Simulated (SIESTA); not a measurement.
**Converging the k-point mesh at a smearing width of 0.05 eV: Sc (P-3m1, 2 atoms in the cell)**

```xyz
2
Lattice="1.6600 -2.8751 0.0000 1.6600 2.8751 0.0000 0.0000 0.0000 5.2858" Properties=species:S:1:pos:R:3 pbc="T T T"
Sc     1.6600     0.9584     1.3715
Sc     1.6600    -0.9584     3.9644
```

Method of the run: GGA PBE, numerical atomic orbitals DZP, PseudoDojo PBE standard norm-conserving potentials (rewritten from UPF to PSML) (SIESTA 5.4.2).

Base settings: XC.functional = GGA; XC.authors = PBE; potentials = PseudoDojo PBE standard; PAO.BasisSize = DZP; PAO.EnergyShift = 0.01 Ry; MeshCutoff = 400 Ry; kgrid.MonkhorstPack = 6 6 3; OccupationFunction = FD; ElectronicTemperature = 0.1 eV; MaxSCFIterations = 150.

In this ladder: ElectronicTemperature = 0.05 eV.

The second cell is the first with its lattice scaled by 0.98.

Only quantities that move along the ladder and can be compared are tabulated.

The starting cell has typed, rounded lattice constants, without a prior relaxation at this level. Its lattice was rescaled by up to half a per cent. One atom was moved a little off its site on purpose. Values carry the incompleteness of an atom-centred basis. Without a gap this mesh is coarse (it stands for a supercell whose shortest vector is 16 Å).

Steps (kgrid.MonkhorstPack): 4 4 2; 5 5 3; 6 6 3; 7 7 4; 9 9 5; 10 10 6; 12 12 7; 15 15 8; 18 18 10; 22 22 12; 27 27 15.

**Question.** What is the coarsest kgrid.MonkhorstPack that holds the pressure within 0.1 GPa of the last step, with all finer ones?

**Answer.** 9 9 5; the step before is off by 0.15 GPa.

**Question.** What is the coarsest kgrid.MonkhorstPack that holds the energy of the compressed cell less the first within 2 meV/atom of the last step, with all finer ones?

**Answer.** 6 6 3; the step before is off by 3.7 meV/atom.

**Question.** What is the coarsest kgrid.MonkhorstPack that holds the forces within 0.005 eV/Å of the last step, with all finer ones?

**Answer.** 7 7 4; the step before is off by 0.011 eV/Å.

```tsv
kgrid.MonkhorstPack	free energy less the last step's (meV/atom)	energy of the compressed cell less the first (meV/atom)	pressure (GPa)	largest difference of a force vector from the last step's (eV/Å)
4 4 2	-5.99	-3.53	-2.07	0.018
5 5 3	16.97	-5.81	-2.23	0.010
6 6 3	5.79	-10.77	-2.65	0.011
7 7 4	-3.54	-10.91	-2.74	0.003
9 9 5	-0.33	-9.23	-2.57	0.001
10 10 6	0.52	-9.51	-2.59	0.002
12 12 7	-0.27	-9.55	-2.60	0.000
15 15 8	0.03	-9.53	-2.60	0.000
18 18 10	0.02	-9.50	-2.59	0.000
22 22 12	0.00	-9.50	-2.60	0.000
27 27 15	0.00	-9.50	-2.60	0.000
```

Two neighbours can agree and both be off: 6 6 3 and 7 7 4 differ by 0.14 meV/atom in the energy of the compressed cell less the first, yet lie about 1.4 meV/atom from the last step.
